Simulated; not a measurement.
Consider this model of amorphous In$_{9}$Ga$_{9}$Zn$_{9}$O$_{38}$Hf.

```
CELL_PARAMETERS angstrom
      9.61338    -0.08971    -0.07324
     -0.08971     9.30792     0.09010
     -0.07324     0.09010     9.31243
ATOMIC_POSITIONS crystal
  In 0.49960 0.98605 0.45372
  In 0.19336 0.30291 0.04037
  In 0.84473 0.31498 0.95743
  In 0.78272 0.58815 0.72968
  In 0.96604 0.95948 0.86624
  In 0.15739 0.47619 0.70849
  In 0.46103 0.50066 0.90114
  In 0.51389 0.36828 0.54986
  In 0.89221 0.46020 0.29570
  Ga 0.48596 0.41084 0.22800
  Ga 0.63904 0.11219 0.71640
  Ga 0.78780 0.97791 0.16665
  Ga 0.72450 0.19830 0.35552
  Ga 0.15663 0.67067 0.39921
  Ga 0.28865 0.86604 0.89503
  Ga 0.60602 0.86932 0.86939
  Ga 0.28546 0.16927 0.72303
  Ga 0.18443 0.30867 0.39431
  Zn 0.67831 0.66426 0.38498
  Zn 0.10510 0.62689 0.04613
  Zn 0.52726 0.12087 0.08610
  Zn 0.43809 0.70967 0.61302
  Zn 0.92838 0.22092 0.61535
  Zn 0.71296 0.65678 0.05619
  Zn 0.42928 0.76626 0.19057
  Zn 0.86341 0.87371 0.50633
  Zn 0.15427 0.92500 0.56609
  O  0.36067 0.40598 0.38182
  O  0.16886 0.18605 0.23737
  O  0.28469 0.96380 0.72159
  O  0.78354 0.77580 0.86805
  O  0.44312 0.74529 0.84902
  O  0.53361 0.15373 0.30007
  O  0.32684 0.94042 0.08197
  O  0.63573 0.86966 0.08865
  O  0.82947 0.66685 0.52887
  O  0.97100 0.96408 0.10605
  O  0.56594 0.55437 0.66557
  O  0.04754 0.83920 0.39054
  O  0.08781 0.48577 0.39448
  O  0.35943 0.36940 0.73817
  O  0.10808 0.78777 0.90450
  O  0.45317 0.15427 0.60623
  O  0.42355 0.31210 0.06357
  O  0.22917 0.50803 0.93188
  O  0.15315 0.15687 0.88063
  O  0.50024 0.75867 0.40160
  O  0.54194 0.06184 0.88661
  O  0.62618 0.91800 0.65166
  O  0.23439 0.66335 0.58788
  O  0.99650 0.42979 0.08637
  O  0.90950 0.25879 0.39166
  O  0.70862 0.24172 0.57685
  O  0.64823 0.42203 0.34624
  O  0.75148 0.18213 0.13010
  O  0.69585 0.47990 0.92379
  O  0.28474 0.96728 0.40235
  O  0.81883 0.65553 0.22941
  O  0.97479 0.99316 0.63908
  O  0.50454 0.58691 0.11837
  O  0.75146 0.98434 0.36489
  O  0.21423 0.71788 0.21154
  O  0.14927 0.25690 0.58592
  O  0.82472 0.13827 0.82326
  O  0.94439 0.42627 0.74782
  Hf 0.16265 0.95648 0.22554
```

Methods: PBE, scalar-relativistic without spin-orbit coupling; r2SCAN, scalar-relativistic without spin-orbit coupling; HSE06, scalar-relativistic without spin-orbit coupling. Neutral PBE cell, which sets geometry, pressure and energy: sampling: a 2×2×2 Γ-centred mesh; Fermi-Dirac width 0.02 eV; no spin polarisation. Exact exchange is cut at the faces of this 9 Å cell, which leaves hybrid gaps a finite-size error.

The cell was made by melting and quenching with the CHGNet potential and then relaxed with DFT. O atoms were pushed apart during the dynamics, to hinder bonds among them. The hot cell started wider than the set density and was brought back towards it in steps. It is the lowest in DFT energy of 2 quenches. It is a model cell: composition and starting density were chosen by hand, and all elements were melted together. No dispersion term was used. The quench was far faster than any real one, so the model tends to hold more defects than a real film. A cell of this size samples the disorder only roughly. The volume was held where the preparation left it and the shape relaxed.

Give the pressure and the spacing of the highest filled and lowest empty levels.


```json
{
 "Pressure on a 2×2×2 Γ-centred mesh": "-0.50 GPa",
 "Largest force and stress component on that mesh (the relaxation ran on the zone centre alone)": "0.11 eV/Å and 0.5 GPa",
 "Level gap on a 2×2×2 Γ-centred mesh (PBE)": "0.69 eV",
 "Level gap at the zone centre (PBE)": "0.70 eV",
 "Level gap at the zone centre (r2SCAN)": "1.13 eV",
 "Level gap at the zone centre (HSE06)": "2.25 eV",
 "Distance between the nearest levels spread over more than a fifth of the atoms or a third of the atoms of their main element (six at least) (PBE, zone centre)": "1.05 eV"
}
```

At PBE and the zone centre, how localised are the states just below and above the Fermi level (participation number: the atoms over which a state spreads)?

The highest filled state is spread over 8.2 atoms' worth, largest on O39, with weights by element (charge in smoothed Voronoi cells) O 0.80, Zn 0.18, Ga 0.01. The lowest empty state is spread over 59.3 atoms' worth, largest on In6, with weights by element (charge in smoothed Voronoi cells) O 0.53, In 0.21, Zn 0.13.

At PBE the levels at the filled edge of the gap are localised (band-tail or defect states), and the nearest spread-out levels lie 1.0 eV apart at the zone centre.

Neighbours within In-In 3.12 Å, In-Ga 2.90 Å, In-Zn 2.90 Å, In-O 2.72 Å, In-Hf 3.23 Å, Ga-Ga 2.68 Å, Ga-Zn 2.68 Å, Ga-O 2.34 Å, Ga-Hf 3.01 Å, Zn-Zn 2.68 Å, Zn-O 2.44 Å, Zn-Hf 3.01 Å, O-O 1.58 Å, O-Hf 2.65 Å, Hf-Hf 3.34 Å count as bonded. Two cations that share two anions don't count as bonded, nor two that share one unless they lie closer than In-In 3.04 Å, In-Ga 2.82 Å, In-Zn 2.82 Å, In-Hf 3.15 Å, Ga-Ga 2.61 Å, Ga-Zn 2.61 Å, Ga-Hf 2.93 Å, Zn-Zn 2.61 Å, Zn-Hf 2.93 Å, Hf-Hf 3.25 Å.

Added carriers, by PBE, scalar-relativistic without spin-orbit coupling on the zone centre alone. Charged cells keep the cell fixed and stand in a uniform background, with no image correction, at a width of 0.01 eV; where the count is odd the moment is locked at 1 μB, unless the neutral cell bore moments. Each starts from the undistorted neutral geometry alone. PBE's self-interaction favours spread-out carriers, so it can miss traps that a hybrid finds.

What happens at PBE when the cell takes an extra electron and the atoms relax?

Relaxation lowers the charged cell by 0.01 eV. The largest moves are O50 0.02 Å, O46 0.02 Å, O58 0.01 Å, O55 0.01 Å. The level that holds the added charge spreads over 59.2 atoms' worth, most on In6 (weight 0.04): a carrier spread over the cell. No bond crosses its cut-off with a change of over 0.15 Å (metal-metal contacts aside). Made neutral again at that geometry, the cell lies +0.01 eV from the neutral start.

What happens at PBE when the cell takes a hole and the atoms relax?

Relaxation lowers the charged cell by 0.20 eV. The largest moves are Zn26 0.43 Å, Zn23 0.13 Å, O49 0.13 Å, O30 0.08 Å. The level that was emptied spreads over 7.6 atoms' worth, most on O39 (weight 0.25): a partly localised carrier. Bonds broken: Zn26-O39. Bonds formed: Zn26-O49. Made neutral again at that geometry, the cell lies +0.29 eV from the neutral start (a closed shell was imposed there, with levels 0.18 eV apart, so this is an upper bound).
